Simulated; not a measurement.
## The dispersion tail between sheets: ZrS2 on ZrS2

Two rigid sheets, ZrS2 (1T) above ZrS2 (1T) (upper sheet straight over the lower one, metal over metal), each with the shape of the free sheet, in a cell of 11.53 Å² and 31 Å height. The binding is the energy over the separate sheets in the same cell, negative where they attract. The registry is imposed and needn't be the lowest. Method: PBE with D3(BJ) dispersion (plane waves to 420 eV, PAW). All rows share a 12×12×1 k mesh and Fermi-Dirac smearing of 0.05 eV (energies taken to zero smearing), without spin polarisation or spin-orbit coupling. D is the distance between the sheets' middle planes. A pairwise dispersion term between thin sheets far apart falls as D⁻⁴, and each sheet also meets the other's periodic image at 31 Å - D, so the binding should be a line through zero in x = 10⁴·[D⁻⁴ + (31 - D)⁻⁴]. The D3 term is pairwise, without screening or many-body terms, which change the tail of real sheets.

| x (Å⁻⁴) | binding (meV/Å²) | D (Å) |
|---|---|---|
| 3.331 | ? | 7.42 |
| 2.577 | -6.68 | 7.92 |
| 2.028 | -4.85 | 8.42 |
| 1.622 | -3.61 | 8.92 |
| 1.083 | -2.15 | 9.92 |
| 0.765 | -1.41 | 10.92 |

Fit binding against x with a straight line, and predict the withheld value at x = 3.331.

With u = x - 1.6, the rows have u = 0.9770, 0.4280, 0.0220, -0.5170, -0.8350. Means: u 0.015000, binding -3.740. About the means, the sum of products is -6.1122 and the sum of squares of u is 2.1016; the slope is their ratio. Least squares gives binding = -3.696 - 2.9084·u. Residuals (row less fit): -0.142, 0.091, 0.150, 0.042, -0.143; standard error 0.156 (degrees of freedom: 3). The line's value at x = 0 is 0.96 meV/Å², where the pure form has zero; the sheets' thickness and shorter-ranged terms bend the rows away from it. At the withheld row, u = 1.7310, so binding = -3.696 - 2.9084 × 1.7310 = -8.730 meV/Å². The calculation gives -9.39 meV/Å², 0.660 meV/Å² below the prediction (8.3 % of the range of binding in the table). The row lies outside the fitted rows, so this is an extrapolation.

Closer gaps and one wider gap were run too and aren't shown. The withheld row is the closest shown. Only series that bind by over 0.15 meV/Å² in every row, and that the line meets within 4 % of their range, are tabulated.

Each row is one calculation, so residuals can be the form's limits or numerical noise.
